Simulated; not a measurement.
PbTiO3 (tetragonal perovskite), cell Ti18Pb18O54, started from the crystal [in the run: it stayed crystalline; mean temperature 553 K (target 540 K); density 7.05 g/cm³, volume +13 % from the start crystal's; cell edges -1, -1, +15 % from the start crystal's; besides heat or pressure, so large a change may be the level's miss, or another phase or state], 540 K. 24 frames were taken from MD with PBE and computed both with PBE and with the machine-learned potential CHGNet 0.3.0 run with ASE.

```yaml
plane_wave_cutoff: 420 eV
k-points: Γ only
Fermi-Dirac width: 0.046 eV
spin: not polarised; no spin-orbit coupling
```

Preparation at the same level, by Langevin dynamics: warm 0.06 ps from 1080 K down to 540 K; settle 0.92 ps at 540 K, volume free; hold 0.12 ps at 540 K. A crystal that survives a few picoseconds in a small periodic cell needn't be the stable phase at this temperature. Nuclei are classical, so zero-point motion is missing. On the run's last frame a denser k-mesh moved the forces by 0.020 eV/Å rms, the static pressure by -0.11 GPa and the free energy by -4 meV/atom, which is about how far such values are converged. Warnings of the run: stress scf threshold loose, symmetry auto disabled.

Task: How well does the machine-learned potential reproduce the DFT forces, energies and pressure here?

Result: 
| Property | Value |
|---|---|
| rms force component in DFT | 0.74 eV/Å |
| rms force difference, CHGNet less DFT | 0.162 eV/Å |
| relative force difference | 22 % |
| slope of CHGNet against DFT forces | 0.86 |
| rms difference of relative energies | 1.0 meV/atom |
| spread of DFT energies over the frames | 4.0 meV/atom |
| static pressure, CHGNet less DFT | -0.03 GPa |
| force difference by element | O 0.136, Pb 0.158, Ti 0.226 eV/Å |
Forces are off by 22 % of their rms size; a slope under 1 means that the potential is too soft. The potential was trained on another code's PBE and PBE+U relaxation paths of database crystals (MPtrj), so part of the difference is that of settings: a denser k-mesh moves the DFT forces of one frame by 0.020 eV/Å rms and its pressure by -0.11 GPa.
